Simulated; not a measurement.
Consider a periodic stack without vacuum, alpha quartz (1 0 0) on wurtzite GaN (1 1 0) (film strained to the substrate, started from cuts of the bulks and a machine-learned relaxation): substrate slab Ga18N18, film Si7O18, surface cells [[0, 1], [-1, 0]] and [[0, 1], [-1, 0]], film strained by +1.2 and +4.4 %, outermost planes GaN/GaN and O/O as cut, which need not be the usual terminations and can put a slab off its formula. Its start:

```yaml
crystal:
  lattice:
    - [5.57456, 0.00000, -0.01671]
    - [0.00000, 5.24310, -0.09714]
    - [2.24250, -0.53491, 27.01922]
  atoms:
    - { symbol: Ga, position: [0.32003, 0.39204, 0.01283] }
    - { symbol: Ga, position: [0.96612, 0.95062, 0.01404] }
    - { symbol: N, position: [0.33913, 0.83384, 0.02259] }
    - { symbol: N, position: [0.99263, 0.30045, 0.02467] }
    - { symbol: Ga, position: [0.80814, 0.46654, 0.07617] }
    - { symbol: Ga, position: [0.48451, 0.98055, 0.08259] }
    - { symbol: N, position: [0.80749, 0.83990, 0.07829] }
    - { symbol: N, position: [0.46997, 0.35108, 0.07729] }
    - { symbol: Ga, position: [0.28121, 0.48451, 0.13629] }
    - { symbol: Ga, position: [0.95218, 0.98648, 0.13626] }
    - { symbol: N, position: [0.28272, 0.86170, 0.13908] }
    - { symbol: N, position: [0.94823, 0.36159, 0.13818] }
    - { symbol: Ga, position: [0.75858, 0.49888, 0.19660] }
    - { symbol: Ga, position: [0.42791, 0.99977, 0.19809] }
    - { symbol: N, position: [0.76081, 0.87527, 0.19648] }
    - { symbol: N, position: [0.42522, 0.37554, 0.19680] }
    - { symbol: Ga, position: [0.23631, 0.50989, 0.25728] }
    - { symbol: Ga, position: [0.90414, 0.01054, 0.25640] }
    - { symbol: N, position: [0.23710, 0.88655, 0.25664] }
    - { symbol: N, position: [0.90368, 0.38668, 0.25550] }
    - { symbol: Ga, position: [0.71281, 0.52155, 0.31583] }
    - { symbol: Ga, position: [0.37959, 0.02080, 0.31761] }
    - { symbol: N, position: [0.71392, 0.89735, 0.31455] }
    - { symbol: N, position: [0.37974, 0.39750, 0.31593] }
    - { symbol: Ga, position: [0.19027, 0.52824, 0.37914] }
    - { symbol: Ga, position: [0.85884, 0.02996, 0.37634] }
    - { symbol: N, position: [0.19193, 0.90498, 0.37524] }
    - { symbol: N, position: [0.86092, 0.40511, 0.37245] }
    - { symbol: Ga, position: [0.67064, 0.53864, 0.43470] }
    - { symbol: Ga, position: [0.32941, 0.03515, 0.43950] }
    - { symbol: N, position: [0.66199, 0.90853, 0.43191] }
    - { symbol: N, position: [0.34202, 0.40811, 0.43623] }
    - { symbol: Ga, position: [0.16038, 0.53475, 0.50139] }
    - { symbol: Ga, position: [0.79998, 0.04624, 0.49500] }
    - { symbol: N, position: [0.10662, 0.89230, 0.48774] }
    - { symbol: N, position: [0.85561, 0.39583, 0.48130] }
    - { symbol: Si, position: [0.26887, 0.53352, 0.59521] }
    - { symbol: O, position: [0.12560, 0.75987, 0.62871] }
    - { symbol: O, position: [0.50487, 0.05165, 0.53189] }
    - { symbol: O, position: [0.42971, 0.64331, 0.54539] }
    - { symbol: O, position: [0.08207, 0.36665, 0.56318] }
    - { symbol: O, position: [0.76200, 0.06871, 0.66279] }
    - { symbol: O, position: [0.43774, 0.37701, 0.62906] }
    - { symbol: Si, position: [0.23054, 0.09084, 0.75675] }
    - { symbol: Si, position: [0.92712, 0.82566, 0.67490] }
    - { symbol: Si, position: [0.59644, 0.32319, 0.67537] }
    - { symbol: O, position: [0.04804, 0.27751, 0.79150] }
    - { symbol: O, position: [0.76110, 0.57412, 0.68649] }
    - { symbol: O, position: [0.41100, 0.27210, 0.72360] }
    - { symbol: O, position: [0.07135, 0.90265, 0.72324] }
    - { symbol: O, position: [0.69992, 0.59770, 0.82727] }
    - { symbol: O, position: [0.39244, 0.90978, 0.78882] }
    - { symbol: Si, position: [0.17409, 0.61221, 0.91891] }
    - { symbol: Si, position: [0.86101, 0.34976, 0.83920] }
    - { symbol: Si, position: [0.53128, 0.85246, 0.83774] }
    - { symbol: O, position: [0.97735, 0.76912, 0.95660] }
    - { symbol: O, position: [0.69231, 0.10183, 0.85106] }
    - { symbol: O, position: [0.32874, 0.80591, 0.88288] }
    - { symbol: O, position: [0.01526, 0.41723, 0.88626] }
    - { symbol: O, position: [0.46795, 0.98534, 0.99442] }
    - { symbol: O, position: [0.37165, 0.45349, 0.94763] }
```

The start was prepared with a machine-learned potential, and the result is one local minimum, with the in-plane cell held and forces under 0.04 eV/Å; the film can end far from its bulk form.

These are PBE (plane waves to 420 eV, PAW) values and carry that method's errors. Spin–orbit coupling is left out; the runs are not spin-polarised; PBE gaps are too small against experiment. Its k-point mesh 4×5×1, Fermi–Dirac width 0.05 eV.

Task: Predict the relaxed interface.

Result: The interface area is 29.2 Å². The period comes out as 26.84 Å and the gaps between the outermost planes at the two interfaces is 1.26 and 0.66 Å. The Ga–O contacts across the interfaces within 1.22 times the sum of covalent radii comes out as 5, mean 1.93 Å and the N–O contacts across the interfaces within 1.22 times the sum of covalent radii comes out as 1, mean 1.25 Å.
